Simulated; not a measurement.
## monoclinic HfO2: the defect Y interstitial

All values below come from PBE, PAW (plane waves to 420 eV). A supercell of 96 sites (2×2×2 repeats of a cell of 12 atoms) was used; the energies come from a 2×2×2 shifted sampling of its zone. Site at the start: void with 3O nearest, no. 1. Finite-size correction: monopole term and site-potential alignment. Dielectric constants: PBE linear response of the host. Host gap at this level: 4.04 eV. Finite-size and sampling errors can reach tenths of an eV here. The semilocal functional narrows the gap, so deep levels can fall outside it. Spin–orbit coupling is left out, which matters for these heavy elements. Each state is the lowest found from its start.

The name describes the start; the neighbours show where the atoms ended.

Charges with a result: +3, +2, +1. Others weren't obtained, and one of them could lie lower, also by skipping a charge.

```json
[
 {"charge": "+3", "moment (μB)": "not spin-polarised", "point group": "C1", "largest move off a lattice site (Å)": "0.50", "neighbours of the last Y atom of the defect at the end (Å)": "O 2.09, O 2.10, O 2.19, O 2.21, O 2.26, O 2.44", "image correction with alignment (eV)": "1.70"},
 {"charge": "+2", "moment (μB)": "1.0", "point group": "C1", "largest move off a lattice site (Å)": "0.44", "neighbours of the last Y atom of the defect at the end (Å)": "O 2.15, O 2.16, O 2.22, O 2.24, O 2.27", "image correction with alignment (eV)": "0.96"},
 {"charge": "+1", "moment (μB)": "not spin-polarised", "point group": "C1", "largest move off a lattice site (Å)": "0.40", "neighbours of the last Y atom of the defect at the end (Å)": "O 2.20, O 2.21, O 2.23, O 2.27, O 2.29", "image correction with alignment (eV)": "0.40"}
]
```

Point groups are those of the whole cell at tolerances of 0.03 and 0.1 Å ("near" where only the looser one holds); none is given for unsettled states.

Transition levels above the valence-band maximum: ε(+3/+2) = 2.78 eV; ε(+2/+1) = 3.16 eV. On the lower envelope of the bound states, inside the gap: (+3/+2) at 2.78 eV; (+2/+1) at 3.16 eV.

Flagged in the runs: a host whose relaxation on this sampling wasn't shown to rest, a strain field that reaches the edge of the cell.
